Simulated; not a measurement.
Take PbTiO$_{3}$ in the cubic perovskite structure (space group Pm-3m, No. 221; a = 3.920 Å) as the base. Axes: x, y, z lie along the cube axes.

Method: PBEsol (PAW; 420 eV plane waves; scalar-relativistic without spin-orbit coupling), earlier PAW set.

For the base:

| Quantity | Value |
|---|---|
| Valley order | Γ 1.58 eV; a point along ⟨100⟩, about 0.1 Å⁻¹ from Γ 1.58 eV; X along ⟨100⟩ 1.58 eV; a point along ⟨111⟩, about 0.7 Å⁻¹ from Γ 2.61 eV |

Perturbation: uniaxial stress, 5 GPa tension along x; all other stress components relax to zero.

Q: Estimate the effect on the valley order and strain response.

A: The valley order (the lowest conduction-band minima on the path, energy above the VBM, named in the base's zone) goes from Γ 1.58 eV; a point along ⟨100⟩, about 0.1 Å⁻¹ from Γ 1.58 eV; X along ⟨100⟩ 1.58 eV; a point along ⟨111⟩, about 0.7 Å⁻¹ from Γ 2.61 eV to Γ 1.52 eV; X along [100] 1.55 eV; a point along [100], about 0.7 Å⁻¹ from Γ 1.55 eV; a point along [100], about 0.6 Å⁻¹ from Γ 1.55 eV; the strain response (xx, yy, zz) comes out as (+2.27, −0.62, −0.62) %.

Spin-orbit coupling, missing from the scalar runs, can matter with Pb. The levels and masses belong to the bands next to the band gap. Beyond what the load breaks, stability against distortions was not tested. All final runs are without spin polarisation. Many cubic perovskites are stable only at high temperature; tilts and polar distortions were not tested. This is not the structure that PbTiO3 has at room temperature and ambient pressure.
